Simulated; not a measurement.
```xyz
24
Lattice="4.7075 0.0000 0.0000 0.0000 4.7075 0.0000 0.0000 0.0000 38.9094" Properties=species:S:1:pos:R:3 pbc="T T T"
Ca     0.0000     0.0000    -0.1435
Te     2.3537     2.3537    -0.0002
Ca     2.3537     2.3537     3.1232
Te     0.0000     0.0000     3.0571
Ca     0.0000     0.0000     6.2205
Te     2.3537     2.3537     6.2577
Ca     2.3537     2.3537     9.4140
Te     0.0000     0.0000     9.3768
Ca     0.0000     0.0000    12.5114
Te     2.3537     2.3537    12.5774
Ca     2.3537     2.3537    15.7780
Te     0.0000     0.0000    15.6347
Ba     0.0000     0.0000    18.9916
Se     2.3537     2.3537    18.8867
Ba     2.3537     2.3537    22.2644
Se     0.0000     0.0000    22.3006
Ba     0.0000     0.0000    25.6135
Se     2.3537     2.3537    25.5984
Ba     2.3537     2.3537    28.9304
Se     0.0000     0.0000    28.9455
Ba     0.0000     0.0000    32.2795
Se     2.3537     2.3537    32.2433
Ba     2.3537     2.3537    35.5524
Se     0.0000     0.0000    35.6572
```

Method: PBE (plane waves to 420 eV, PAW). No spin–orbit coupling; with elements this heavy it can move edges by tenths of an eV. Its k-point mesh 5×5×1, Fermi–Dirac width 0.01 eV.

### Question
This cell holds two materials in layers. Name them, and give its gap.

### Answer
A (001) superlattice of 6 layers of CaTe and 6 of BaSe (both in the rock salt type), in-plane lattice that of BaSe; the cell holds Ca6Te6Ba6Se6.
```
Property                                                                                                                                                                               Value
-----------------------------------------------------------------------  -------------------------------------------------------------------------------------------------------------------
strain of bulk CaTe held on this lattice, in plane and along the normal                                                                                                +4.15 %, then -1.37 %
PBE gap of the superlattice over the mesh and listed points off it                                                                                                                   1.22 eV
band offsets                                                             not given, since the middle of a layer isn't like its bulk (the averaged potential bends, or planes rumple or pair)
```
